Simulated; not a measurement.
## Effect of uniaxial strain ε_zz = −1.50 % on Ir

Base system: Ir in the fcc (Cu type) structure (space group Fm-3m, No. 225; a = 3.8716 Å; relaxed with 0.1 eV smearing). Axes: x, y, z lie along the cube axes.

The change: uniaxial strain ε_zz = −1.50 %, all other strain components held at zero, atoms relaxed at fixed cell.

All numbers come from PBE (PAW, no spin-orbit coupling). k-mesh 29×29×29 (Γ-centred); smearing 0.1 eV (Fermi–Dirac).

The volume per atom decreases by 0.22 Å³ (14.51 Å³ → 14.29 Å³) and the space group goes from Fm-3m (No. 225) to I4/mmm (No. 139). The shortest interatomic distance decreases by 0.0205 Å (2.738 Å → 2.717 Å) and the energy goes up by 6.1 meV/atom. The pressure (mean of the normal stresses, compression positive) goes from zero to 5.5 GPa and the band gap stays zero. The stress (xx, yy, zz, yz, xz, xy; compression positive) comes out as (3.7, 3.7, 9.2, 0.0, 0.0, 0.0) GPa.

Final structure:

```
CELL_PARAMETERS angstrom
      0.00000     1.93579     1.90675
      1.93579     0.00000     1.90675
      1.93579     1.93579     0.00000
ATOMIC_POSITIONS crystal
  Ir 0.00000 0.00000 0.00000
```

Whether these cells are dynamically stable was not tested. All final runs are without spin polarisation.
